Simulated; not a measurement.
Method: PBE (plane waves to 420 eV, PAW).

Host crystal: monoclinic HfO2, with a band gap (PBE, scalar-relativistic without spin-orbit coupling).

Planar average of the electrostatic potential across the slab, in eV from the highest filled level, for H on the 1x1 (100) surface of monoclinic HfO2 (cut with top plane 2 O), one in a 1x1 cell, started at the site 'bridge O-O (span 5.2 Å)':

```tsv
z (Å)	V (eV)
5.34	3.95
5.64	3.95
5.94	3.95
6.23	3.95
6.53	3.95
6.83	3.95
7.13	3.95
7.42	3.94
7.72	3.92
8.02	3.88
8.31	3.75
8.61	3.40
8.91	2.38
9.20	-0.82
9.50	-4.04
9.80	-6.28
10.09	-7.83
10.39	-8.71
10.69	-9.54
10.98	-10.82
11.28	-10.14
11.58	-8.99
11.88	-9.00
12.17	-10.15
12.47	-11.03
12.77	-9.88
13.06	-9.06
13.36	-8.00
13.66	-6.49
13.95	-5.11
14.25	-5.07
14.55	-5.11
14.84	-6.55
15.14	-8.12
15.44	-9.17
15.73	-10.11
16.03	-11.23
16.33	-10.44
16.63	-9.08
16.92	-9.66
17.22	-11.52
17.52	-12.14
17.81	-10.36
18.11	-8.79
18.41	-6.66
18.70	-5.26
19.00	-4.20
19.30	-2.15
19.59	0.39
19.89	1.24
20.19	1.80
20.48	2.21
20.78	2.34
21.08	2.39
21.38	2.42
21.67	2.43
21.97	2.44
22.27	2.44
22.56	2.45
22.86	2.45
23.16	2.45
23.45	2.45
23.75	2.45
24.05	2.45
24.34	2.45
```

Slab: 25 atoms, 9.3 Å thick at the start under the adsorbate (thin: gaps and levels are the slab's own); k 4x4x1, smearing 0.01 eV, dipole-corrected; 12 atoms held, the rest relaxed; no symmetry held; spin-polarised, no spin-orbit, no U, no dispersion correction. The starting moment vanished. At the end it is bonded to O. In PBE it is, or lies within 0.03 eV of, the lowest of the starts that converged.

Problem. The surface cell has an area of 27.90 Å². What dipole along the normal does the step between the two vacuum levels imply?

Solution. the top vacuum level lies 1.50 eV below the bottom one; p = −ε₀ A ΔV (ε₀ = 0.005526 e/(V·Å)) gives 0.23 e·Å a cell.
